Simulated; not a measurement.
Step 2 of the relaxation of Sc on the Al site in zinc-blende AlN, charge 0: positions (Å) and forces (eV/Å). All values below come from PBE, PAW (plane waves to 420 eV). 2×2×2 shifted k-points, no spin polarisation. The relaxation began from host sites, with small random moves. Other starts of this defect can end lower.

```
64
Lattice="8.8062 0.0000 0.0000 0.0000 0.0000 -8.8062 0.0000 8.8062 0.0000" Properties=species:S:1:pos:R:3:forces:R:3 pbc="T T T"
Sc    -0.0302     0.0035    -0.0006    1.1891    0.3358    0.5294
Al    -0.0023     2.2424    -2.1988   -0.2726   -0.6956   -0.5234
Al     2.2341     2.2039     0.0312   -0.1615    0.3961   -0.5412
Al     2.1974    -0.0182    -2.2126    0.3952    0.4825   -0.1905
N      1.0769     3.2898    -1.1133    0.7694    0.3771    0.4516
N      1.1065     1.1166    -3.3305   -0.2696   -0.3511    0.6100
N      3.3246     1.1160    -1.0821   -0.4480   -0.3263   -0.4348
N      3.3083     3.3009    -3.3062   -0.1294    0.0594    0.0895
Al     0.0065     4.4052    -0.0067   -0.3235   -0.0770    0.1183
Al     0.0172     6.5953    -2.2304   -0.2199   -0.1288   -0.0763
Al     2.2247     6.5651     0.0029   -0.2359    0.5834   -0.1250
Al     2.2020     4.3992    -2.2146   -0.0306   -0.1293    0.1004
N      1.1268     7.6739    -1.1672    1.0702   -1.1139   -0.1784
N      1.1152     5.4936    -3.3195   -0.1033   -0.0490   -0.0429
N      3.3066     5.4962    -1.1062    0.1085   -0.1215   -0.0274
N      3.3164     7.6924    -3.3146   -0.0433    0.1940    0.1016
Al     0.0019    -0.0248    -4.4038   -0.1348    0.7527   -0.1523
Al     0.0051     2.2463    -6.5692    0.0403   -0.6735   -0.4554
Al     2.1945     2.1928    -4.3918    0.2996    0.2557   -0.3661
Al     2.2246     0.0012    -6.6043   -0.0527    0.2916    0.3935
N      1.0997     3.3061    -5.5038    0.2065    0.2938    0.3971
N      1.1928     1.1742    -7.6561   -0.2805    0.1739    0.8190
N      3.3227     1.1150    -5.4893   -0.1358   -0.2174   -0.0870
N      3.3050     3.3200    -7.7052    0.2141    0.1673    0.0494
Al    -0.0051     4.3980    -4.4072    0.0408    0.0634    0.0724
Al     0.0139     6.5832    -6.6060   -0.5749    0.0852    0.4633
Al     2.2113     6.6003    -4.4056   -0.1294    0.0584   -0.2045
Al     2.1946     4.4049    -6.6044    0.2464   -0.1578    0.1901
N      1.0806     7.7181    -5.5068    0.5789   -0.3630   -0.1524
N      1.1010     5.5000    -7.6827    0.1242   -0.0965   -0.5649
N      3.3088     5.5012    -5.5132   -0.1818    0.0561    0.1036
N      3.3141     7.6962    -7.6830   -0.1831    0.1184   -0.6770
Al     4.4127     0.0184    -0.0065   -0.1825   -0.3612    0.2261
Al     4.3996     2.2017    -2.2026    0.0591    0.1117   -0.0762
Al     6.5550     2.2360     0.0028    0.8075   -0.4085   -0.0753
Al     6.5673    -0.0018    -2.1987    0.6643    0.3615   -0.5540
N      5.5054     3.3042    -1.1064   -0.3034    0.3725   -0.0980
N      5.4932     1.1142    -3.3024    0.0194   -0.2635   -0.1052
N      7.6809     1.1276    -1.1416   -1.5439    1.4413   -0.9940
N      7.6982     3.3088    -3.3100    0.0446    0.0541   -0.0589
Al     4.4079     4.4051    -0.0025   -0.0185   -0.0321    0.0437
Al     4.4045     6.5963    -2.2096    0.0843    0.1460    0.1166
Al     6.5823     6.6177    -0.0004    0.2525   -0.6747    0.1880
Al     6.6052     4.4073    -2.2079    0.0116   -0.0564   -0.0384
N      5.5249     7.7202    -1.0932   -0.6710   -0.3287   -0.1646
N      5.5038     5.5054    -3.3039   -0.0562    0.0027    0.0390
N      7.7101     5.5060    -1.1220   -0.0581    0.1246    0.2908
N      7.7178     7.7088    -3.3261   -0.4248   -0.1152    0.4974
Al     4.4057     0.0010    -4.4071   -0.0121    0.1016    0.1182
Al     4.3976     2.2207    -6.5953    0.0580   -0.1710   -0.0946
Al     6.6036     2.2042    -4.4091   -0.0821    0.0321    0.1937
Al     6.5760     0.0130    -6.5525    0.2051   -0.3540   -0.9059
N      5.5023     3.3043    -5.4989   -0.0191    0.0902   -0.0686
N      5.4965     1.1014    -7.7254    0.0384    0.1401    0.5911
N      7.6844     1.1064    -5.5184    0.4670    0.0218    0.3366
N      7.6955     3.3020    -7.6823    0.1149    0.1183   -0.5083
Al     4.3966     4.4076    -4.4053    0.1409   -0.0944   -0.0261
Al     4.3946     6.6076    -6.6095    0.3236   -0.2000    0.2355
Al     6.6068     6.6017    -4.4012   -0.0141   -0.0137   -0.1274
Al     6.6020     4.4033    -6.6082   -0.1148    0.1153    0.2479
N      5.4980     7.7035    -5.5006   -0.1375   -0.0991    0.1970
N      5.4900     5.4949    -7.6957    0.0841    0.1390   -0.3046
N      7.6934     5.4864    -5.4877    0.2297    0.1667   -0.2208
N      7.6808     7.6444    -7.6793   -1.3392   -0.6109    1.4098
```

The cell's energy here lies 0.55 eV above the relaxed end, reached after 4 steps.
